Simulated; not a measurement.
Start from Ga2O3 (space group C2/m, No. 12; a = 12.4560 Å, b = 3.0833 Å, c = 5.8773 Å, α = 90.00°, β = 103.70°, γ = 90.00°).

Computed with PBE (PAW; 420 eV plane waves; no SOC), earlier PAW set.

For the base:

| Quantity | Result |
|---|---|
| Shortest interatomic distance | 1.858 Å |
| Smallest direct gap | 2.04 eV |
| Width of the top valence band | 0.63 eV |

Modification: a hydrostatic pressure of 22.5 GPa.

Problem. How does this affect the shortest interatomic distance, smallest direct gap and width of the top valence band?

Solution. The shortest interatomic distance decreases by 0.027 Å to 1.831 Å; the smallest direct gap rises by 0.83 eV, from 2.04 eV to 2.87 eV; the width of the top valence band decreases by 0.06 eV (0.63 eV → 0.57 eV).

Load acts through the strain it causes; cell and atoms are relaxed under it. Here the cell does not just shrink evenly: a falls from 12.456 Å to 10.844 Å while c grows from 5.877 Å to 6.081 Å, with the space group still C2/m. The changes above therefore include a strong rearrangement of the structure, and are not those of a gently squeezed β-Ga2O3. No phonon test of stability was made. Competing high-pressure phases were not computed.
